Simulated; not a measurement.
Take TiSe$_{2}$ in the CdI2 type structure (space group P-3m1, No. 164; a = 3.5416 Å, c = 6.0712 Å; layered, stacked along the Cartesian z axis; relaxed with 0.1 eV smearing) as the base. Axes: x lies along a and z along c of the hexagonal cell.

The values are results of r2SCAN+rVV10, PAW, 500 eV (no spin-orbit coupling), not measurements.

For the base:

```
Property                         Value
-----------------------------  -------
Shortest interatomic distance  2.549 Å
```

Perturbation: biaxial strain +4.15 %, plane normal [001], relaxed out of plane (Cartesian); in-plane vectors clamped, the third vector and the atoms free.

Q: What happens to the in-plane stress and shortest interatomic distance?

A: The mean in-plane stress (compression positive) amounts to -5.0 GPa; the shortest interatomic distance rises by 0.033 Å to 2.582 Å.

Whether these cells are dynamically stable was not tested. All final runs are without spin polarisation.
